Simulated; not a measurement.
A one-dimensional Pd body, 11 atoms a period, off equilibrium:

```xyz
11
Lattice="14.0000 0.0000 0.0000 0.0000 14.0000 0.0000 0.0000 0.0000 9.3289" Properties=species:S:1:pos:R:3 pbc="T T T"
Pd     8.3653     7.0000     0.0000
Pd     6.0592     8.0531     0.8481
Pd     6.7735     5.6207     1.6962
Pd     8.1441     7.7534     2.5442
Pd     5.6347     7.3926     3.3923
Pd     7.5507     5.7324     4.2404
Pd     7.5507     8.2676     5.0885
Pd     5.6347     6.6074     5.9366
Pd     8.1441     6.2466     6.7847
Pd     6.7735     8.3793     7.6328
Pd     6.0592     5.9469     8.4809
```

The numbers are results of PBE (plane waves to 420 eV, PAW), not measurements. Mesh 1×1×8. No spin polarisation, so a magnetic state wasn't tested. Periodic along z alone, with about 11 Å of vacuum beside it. A hypothetical model. Fermi–Dirac width 0.05 eV.

What forces act on the atoms (eV/Å, in the order given)?


```
atom      Fx      Fy     Fz
----  ------  ------  -----
Pd1    0.305   0.000  0.000
Pd2   -0.199   0.230  0.000
Pd3   -0.043  -0.301  0.000
Pd4    0.256   0.165  0.000
Pd5   -0.292   0.086  0.000
Pd6    0.126  -0.277  0.000
Pd7    0.126   0.277  0.000
Pd8   -0.292  -0.086  0.000
Pd9    0.256  -0.165  0.000
Pd10  -0.043   0.301  0.000
Pd11  -0.199  -0.230  0.000
```
